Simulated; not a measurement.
Consider the energy of one form of C over another. The value is E(A) − E(B), in meV per atom.

A: C (hypothetical three-dimensional framework of three-bonded atoms, not graphite, P6₃/mmc), 8 atoms in the cell, k-point mesh 14×6×6 on the run's own vectors.
```
CELL_PARAMETERS angstrom
      0.00000     0.00000     2.41737
      6.36859     0.00000     0.00000
     -3.18430     5.51536     0.00000
ATOMIC_POSITIONS crystal
  C  0.75000 0.33333 0.66667
  C  0.75000 0.46774 0.93548
  C  0.25000 0.53226 0.06452
  C  0.75000 0.06452 0.53226
  C  0.25000 0.93548 0.46774
  C  0.75000 0.46774 0.53226
  C  0.25000 0.53226 0.46774
  C  0.25000 0.66667 0.33333
```

B: C (graphite, P6₃/mmc), 4 atoms in the cell, k-point mesh 18×18×6 on the run's own vectors.
```
C
1.0
    2.46499     0.00000     0.00000
   -1.23250     2.13474     0.00000
    0.00000     0.00000     6.74191
C
4
Direct
  0.00000   0.00000   0.25000
  0.00000   0.00000   0.75000
  0.33333   0.66667   0.25000
  0.66667   0.33333   0.75000
```

All numbers come from an electronic-structure code, plane waves with PAW, the program's default PAW set, cutoff 420 eV, 500 eV for r2SCAN. The structures are at rest with PBE+D3(BJ); other levels are single points on them. Neutral cells; Fermi-Dirac smearing of at most 0.05 eV in the solids, energies taken to zero width. The lattices are those relaxed with PBE+D3(BJ), so at other levels the solids can be strained, which adds to the spread. A dispersion term (D3(BJ), or D4 for r2SCAN) was computed beside these levels and is taken off wherever the name lacks it. No zero-point or thermal terms. Cells are local rest points, mostly with their start's symmetry. No phonons were computed, so the higher form may be unstable once its symmetry is let go.

Q: What value does PBE+D3(BJ) give?

A: 538 meV/atom for A less B, so C (graphite, P6₃/mmc) (B) lies lower.

Q: How does the value move with the functional?

A: 
```csv
Level,value (meV/atom),less PBE+D3(BJ)
PBE,517,-21
r2SCAN,565,27
r2SCAN+D4,579,41
```

The levels span 62 meV/atom, from PBE (517) to r2SCAN+D4 (579).
